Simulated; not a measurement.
The parent structure is InAs in the zinc blende structure (space group F-43m, No. 216; a = 6.026 Å). Axes: x, y, z lie along the cube axes.

All numbers come from LDA (PAW, without spin-orbit coupling). At this level unstrained InAs has no gap, unlike the real semiconductor: the s-like conduction level at Γ falls below the p-like valence top. The lowest empty level at Γ is therefore p-like, and its small distance from the VBM under shear is no reliable gap: the bands cross close to Γ, where the path is sampled coarsely, so this distance doesn't measure the splitting of the p-like levels.

Strains are applied to the cell and any free atomic positions relax.

One change was made to it. Results:

The valley order (the lowest conduction-band minima on the path, energy above the VBM, named in the base's zone) is Γ 0.04 eV; L along [1-11] 0.76 eV; L along [11-1] 0.86 eV; X along [001] 1.40 eV; the energy grows by 0.4 meV/atom.

Problem. Name the change that was made.
(A) tensor shear ε_xy = +2.00 %
(B) tensor shear ε_xy = +0.57 %
(C) tensor shear ε_xy = +1.14 %

Solution. B, tensor shear ε_xy = +0.57 %. For comparison, the valley order in the other runs: tensor shear ε_xy = +2.00 % gives Γ 0.04 eV; L along [1-1-1] 0.54 eV; L along [111] 0.88 eV; X along [001] 1.17 eV; tensor shear ε_xy = +1.14 % gives Γ 0.04 eV; L along [1-1-1] 0.68 eV; L along [111] 0.87 eV; X along [001] 1.32 eV.

Whether these cells are dynamically stable was not tested. The final runs are not spin-polarised.
